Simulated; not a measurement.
```
CELL_PARAMETERS angstrom
      0.00000     4.34745     4.34745
      4.34745     0.00000     4.34745
      4.34745     4.34745     0.00000
ATOMIC_POSITIONS crystal
  Ga 0.00000 0.00000 0.00000
  Ga 0.00000 0.00000 0.50000
  Ga 0.00000 0.50000 0.00000
  Ga 0.00000 0.50000 0.50000
  Ga 0.50000 0.00000 0.00000
  Ga 0.50000 0.00000 0.50000
  Ta 0.50000 0.50000 0.00000
  Ga 0.50000 0.50000 0.50000
  N  0.25044 0.25044 0.24956
  N  0.25000 0.25000 0.75000
  N  0.25044 0.74956 0.24956
  N  0.25044 0.74956 0.75044
  N  0.74956 0.25044 0.24956
  N  0.74956 0.25044 0.75044
  N  0.75000 0.75000 0.25000
  N  0.74956 0.74956 0.75044
```

Computed with PBE (plane waves to 420 eV, PAW). No spin–orbit coupling; the runs are not spin-polarised. Its k-point mesh 5×5×5, Fermi–Dirac width 0.05 eV.

Q: Work out from the relaxed cell above the composition and order of this alloy, and its volume and bond lengths.

A: A 16-atom cell of (Ga,Ta)N started in the rock salt structure, site fractions Ga 0.875, Ta 0.125, short-range order -0.14 in the first shell of the mixed sites (0 is random, a negative value favours unlike neighbours), space group Fm-3m at the end, an ordered arrangement that its symmetry holds.
volume per atom: 10.27 Å³
Ga–N bonds: 2.174 Å on average, from 2.174 to 2.178 (42)
N–Ta bonds: 2.170 Å on average, from 2.170 to 2.170 (6)
structure type: still rock salt after relaxation, each atom with six nearest neighbours of the other sublattice
